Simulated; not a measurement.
## Mn3GaC, response to strain

The parent structure is Mn$_{3}$GaC in the anti-perovskite structure (space group Pm-3m, No. 221; ferromagnetic).

```xyz
5
Lattice="3.7598 0.0000 0.0000 0.0000 3.7598 0.0000 0.0000 0.0000 3.7598" Properties=species:S:1:pos:R:3 pbc="T T T"
Mn     0.0000     1.8799     1.8799
Mn     1.8799     0.0000     1.8799
Mn     1.8799     1.8799     0.0000
Ga     0.0000     0.0000     0.0000
C      1.8799     1.8799     1.8799
```

Cartesian axes are those of the cell as printed.

Strains are applied to the cell and any free atomic positions relax; under biaxial strain the out-of-plane vector relaxes too; under stress the whole cell relaxes.

The values are results of PBEsol (PAW; 420 eV plane waves; scalar-relativistic without spin-orbit coupling), not measurements.

Notes on the quantities. energy relative to the base: free energy F.

```csv
change,energy relative to the base,volume per atom
base,0 meV/atom,10.63 Å³
"biaxial strain −0.74 %, plane normal [110], relaxed out of plane",[?],[?]
"biaxial strain +0.80 %, plane normal [110], relaxed out of plane",+1.9 meV/atom,10.74 Å³
uniaxial strain ε_yy = −2.05 %,[?],10.41 Å³
"uniaxial stress, 0.5 GPa tension along z",0.0 meV/atom,10.64 Å³
```

Complete the table.


- biaxial strain −0.74 %, plane normal [110], relaxed out of plane, energy relative to the base: +1.7 meV/atom
- biaxial strain −0.74 %, plane normal [110], relaxed out of plane, volume per atom: 10.53 Å³
- uniaxial strain ε_yy = −2.05 %, energy relative to the base: +7.4 meV/atom

Other magnetic orders, which the real material may have, were not ruled out. Without a gap, meshes like the base's 12×12×12 leave anisotropic stresses uncertain by several tenths of a GPa, and small strain energies with them. Beyond what the load breaks, stability against distortions was not tested.
